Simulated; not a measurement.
Impurities on the Be site of wurtzite BeO. The bounds on chemical potentials count only the phases computed here; "not settled" covers levels within 0.1 eV of a band edge and carriers that are partly localised.

All values below come from PBE, PAW (plane waves to 420 eV). Details: 96-site cell; 2×2×2 shifted k-points; charged states image-corrected; corrections pass 1 eV, so highly charged states may be off by several tenths; flagged in the runs: for some of the defects a doubtful potential alignment, a host whose relaxation on this sampling wasn't shown to rest, a strain field that reaches the edge of the cell.

```tsv
impurity	neighbours in the neutral state (Å)	moment (μB)	E_f of the neutral state (eV; limit and bounding phases)	levels above the VBM (eV)
B	O 1.52, O 1.52, O 1.52, O 1.53	1.0	–	shallow donor
Si	O 1.75, O 1.76, O 1.79, O 1.89, Be 2.21, Be 2.25	not spin-polarised	–	(+2/0) 4.94; (0/−1) 6.52
Al	O 1.80, O 1.80, O 1.82, O 1.85, Be 2.47, Be 2.48	1.0	–	(+1/−1) 6.46
Mg	O 1.87, O 1.87, O 1.87, O 1.89	not spin-polarised	–	none in the gap
Zn	O 1.89, O 1.89, O 1.89, O 1.90	not spin-polarised	–	(0/−1) 7.25
```

Deep levels: Si, Al, Zn. Shallow donors: B. Shallow acceptors: none. No level in the gap: Mg. Not decided here: none.
